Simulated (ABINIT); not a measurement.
A user runs ABINIT on Rb₂LiAlF₆ (Fm-3m, 10 atoms in the cell) and asks whether the run is sound. The aim is a self-consistent single point with DFT, PBEsol, plane waves, norm-conserving pseudopotentials (PseudoDojo nc-sr-04 PBEsol standard).

Cell that was meant: a = 5.7429 Å, b = 5.7429 Å, c = 5.7429 Å, α = 60.00°, β = 60.00°, γ = 60.00°.

Part of the input:

```
         7.6739415763    7.6739415763    3.4658589735
         7.6739415763    7.6739415763   11.8820241791
ecut 42 Ha
boxcutmin 1
occopt 7
tsmear 0.05 eV
nband 42
```

The program printed (abridged):

```
 Symmetries : space group Fm -3 m (#225); Bravais cF (face-center cubic)

 -outvars: echo values of preprocessed input variables --------
   [... lines left out ...]
     nproj     2     2     2

12 -116133 1 -1 1944                          pspcod,pspxc,lmax,lloc,mmax
     nproj     2     2     0

12 -116133 2 -1 1876                          pspcod,pspxc,lmax,lloc,mmax
     nproj     2     2     2

12 -116133 2 -1 832                           pspcod,pspxc,lmax,lloc,mmax
     nproj     2     2     1

   6.70897796E+03                                ecore*ucvol(ha*bohr**3)

_setup2: Arith. and geom. avg. npw (full set) are   11753.296   11753.243
--- !BeginCycle
solver: {iscf: 7, nstep: 80, nline: 4, wfoptalg: 0, }
tolerances: {tolvrs: 1.00E-12, }
...

     iter   Etot(hartree)      deltaE(h)  residm     vres2
 ETOT  1  -211.10341649912    -2.111E+02 1.713E-01 4.294E+02
 ETOT  2  -211.42801974638    -3.246E-01 6.137E-03 7.447E+01
 ETOT  3  -211.51410667493    -8.609E-02 3.337E-03 4.687E+01
 ETOT  4  -211.58784610974    -7.374E-02 1.591E-03 9.317E-01
 ETOT  5  -211.58848126130    -6.352E-04 1.507E-03 1.101E-01
   [... 6 lines left out ...]
 ETOT 12  -211.58850797084    -7.474E-09 4.385E-05 4.039E-09
 ETOT 13  -211.58850797303    -2.186E-09 4.755E-05 2.310E-10
 ETOT 14  -211.58850797382    -7.956E-10 1.912E-05 5.693E-12
 ETOT 15  -211.58850797390    -7.608E-11 2.073E-05 1.074E-13
 At SCF step   15       vres2   =  1.07E-13 < tolvrs=  1.00E-12 =>converged.

 Cartesian components of stress tensor (hartree/bohr^3)
  sigma(1 1)=  6.78348547E-05  sigma(3 2)=  0.00000000E+00
  sigma(2 2)=  6.78348547E-05  sigma(3 1)=  0.00000000E+00
  sigma(3 3)=  6.78348547E-05  sigma(2 1)=  0.00000000E+00

 ----iterations are completed or convergence reached----

 reduced coordinates (array xred) for   10 atoms
       0.749999997812      0.749999997812      0.749999997812
       0.249999997812      0.249999997812      0.249999997812
       0.499999997812      0.499999997812      0.499999997812
      -0.000000002188     -0.000000002188     -0.000000002188
       0.774179996613      0.225819999010      0.225819999010
   [... lines left out ...]
 Fermi (or HOMO) energy (hartree) =   0.20305   Average Vxc (hartree)=  -0.36078
 Fermi (or HOMO) energy (eV) =   5.52518   Average Vxc (eV)=  -9.81738
total_energy        : -2.11588507973899E+02
   [... lines left out ...]
total_energy_eV     : -5.75761611084245E+03
band_energy         : -2.13327519779427E+01
...

-Cartesian components of stress tensor (GPa)         [Pressure= -1.9958E+00 GPa]
- sigma(1 1)=  1.99576999E+00  sigma(3 2)=  0.00000000E+00
- sigma(2 2)=  1.99576999E+00  sigma(3 1)=  0.00000000E+00
- sigma(3 3)=  1.99576999E+00  sigma(2 1)=  0.00000000E+00

 Calculation completed.
```

Question: Can these results be used? Check the input.

Answer: The run is not sound. The fault is a density cutoff or grid that is too coarse. The charge density holds wave vectors up to twice those of the orbitals (four times the energy cutoff), and augmentation charges need more still. To fix it, restore the density cutoff. The run converged in 15 iterations without an error; against the sound input the free energy drops by 26.1 meV/atom, the pressure goes from -0.74 to -2.00 GPa, the largest force goes from 0.093 to 0.696 eV/Å and the gap on the mesh moves little (7.397 to 7.388 eV).

The sound input it was made from differs as follows (other fixes are possible):
```diff
-boxcutmin 1
```

With that input, the run converged in 13 iterations: free energy E − TS -5757.36 eV; top of the valence band (on the code's own zero) -0.75 eV; gap on the k-point mesh 7.40 eV; pressure -0.74 GPa; largest force (vector length) 0.093 eV/Å (DFT, PBEsol, plane waves, norm-conserving pseudopotentials (PseudoDojo nc-sr-04 PBEsol standard)).

On the sound input: the starting cell comes from a database of computed structures (which also holds hypothetical and non-ambient phases and stackings), without a prior relaxation at this level. Its lattice was rescaled by a random factor within 2.5 % of one.
